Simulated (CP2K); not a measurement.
Input and output of a self-consistent single point for a (001) slab of PbTe (cut from a parent of space group no. 225; 4 atoms in the cell) (CP2K).

Level of theory: PBE, GPW, DZVP-MOLOPT-SR-GTH basis, GTH-PBE potentials (GTH_POTENTIALS) (CP2K 2026.2).

```
CELL_PARAMETERS angstrom
      4.55421     0.00000     0.00000
     -4.55421     4.55421     0.00000
      0.00000     0.00000    17.22031
ATOMIC_POSITIONS crystal
  Pb 0.00000 0.00000 0.59350
  Pb 0.00000 0.50000 0.40650
  Te 0.00000 0.50000 0.59350
  Te 0.00000 0.00000 0.40650
```

Reference input (self-consistent single point, DFT PBE, GPW, DZVP-MOLOPT-SR-GTH basis, GTH-PBE potentials (GTH_POTENTIALS)): CUTOFF = 400 Ry; REL_CUTOFF = 60 Ry; SMEAR/METHOD = FERMI_DIRAC; ELECTRONIC_TEMPERATURE = 580.23 K; KPOINTS/SCHEME = MONKHORST-PACK 4 4 1; GAMMA_CENTERED = T; XC_FUNCTIONAL = PBE; Pb/BASIS_SET = DZVP-MOLOPT-SR-GTH-q4; Pb/POTENTIAL = GTH-PBE-q4; Te/BASIS_SET = DZVP-MOLOPT-SR-GTH-q6; Te/POTENTIAL = GTH-PBE-q6; METHOD = GPW. This run's input differs from it in these lines:

```diff
@@ -40,4 +40,3 @@
     &KPOINTS
-      SCHEME MONKHORST-PACK 4 4 1
-      GAMMA_CENTERED T
+      SCHEME MONKHORST-PACK 3 3 1
     &END KPOINTS
```

Output (repeated stretches shortened):

```
 SCF WAVEFUNCTION OPTIMIZATION

  Step     Update method      Time    Convergence         Total energy    Change
     1 NoMix/Diag. 0.20E+00      -     2.05894576       -23.4944165401 -2.35E+01
     2 Broy./Diag. 0.20E+00      -     0.01740051       -23.2515096953  2.43E-01
     3 Broy./Diag. 0.20E+00      -     0.12857758       -23.3139809800 -6.25E-02
     4 Broy./Diag. 0.20E+00      -     0.00345983       -23.5454270741 -2.31E-01
     5 Broy./Diag. 0.20E+00      -     0.01418654       -23.5200199157  2.54E-02
     6 Broy./Diag. 0.20E+00      -     0.00143737       -23.5370981612 -1.71E-02
   [... 29 lines left out ...]
    36 Broy./Diag. 0.20E+00      -     0.00000011       -23.5171028112 -7.90E-07
    37 Broy./Diag. 0.20E+00      -     0.00000016       -23.5171027598  5.14E-08
    38 Broy./Diag. 0.20E+00      -     0.00000013       -23.5171023552  4.05E-07
    39 Broy./Diag. 0.20E+00      -     0.00000004       -23.5171018872  4.68E-07
  *** SCF run converged in    39 steps ***

  Overlap energy of the core charge distribution:               0.00000000002169
  Self energy of the core charge distribution:                -49.94185139491211
  Core Hamiltonian energy:                                     10.06871402568548
  Hartree energy:                                              21.93204731721147
  Exchange-correlation energy:                                 -5.57601183081804
  Electronic entropic energy:                                  -0.00000000437216
  Fermi energy:                                                -0.03018331219783

  Total energy:                                               -23.51710188718368
  Total energy (extrapolated to T->0):                        -23.51710188499760

   [... lines left out ...]

 STRESS| Analytical stress tensor [bar]
 STRESS|                        x                   y                   z
 STRESS|      x        6.60279431736E+03  -4.06090086792E-02  -1.78461889497E-10
 STRESS|      y       -4.06090086792E-02   6.60270799738E+03   1.44466258539E-10
 STRESS|      z       -1.78461889497E-10   1.44466258539E-10  -9.50938642068E+03
 STRESS| 1/3 Trace                                             1.23203863135E+03
```

The run converged in 39 iterations. Against the reference run the free energy goes down by 38.0 meV/atom, the largest force goes from 0.630 to 0.519 eV/Å and the gap on the mesh goes from 1.369 to 1.640 eV.

The starting cell has typed, rounded lattice constants, without a prior relaxation at this level. The slab is cut from that crystal, and its faces are unrelaxed. Its lattice was rescaled by up to half a per cent. Spin-orbit coupling is off. Spin polarisation is off, though cut faces can carry moments; a gap of a slab can lie between surface states. Values carry the incompleteness of an atom-centred basis. Another mesh or the band path of this cell gives a smaller gap, so this value is not converged in the mesh.

Cost on one core of a shared machine: roughly 80 s.
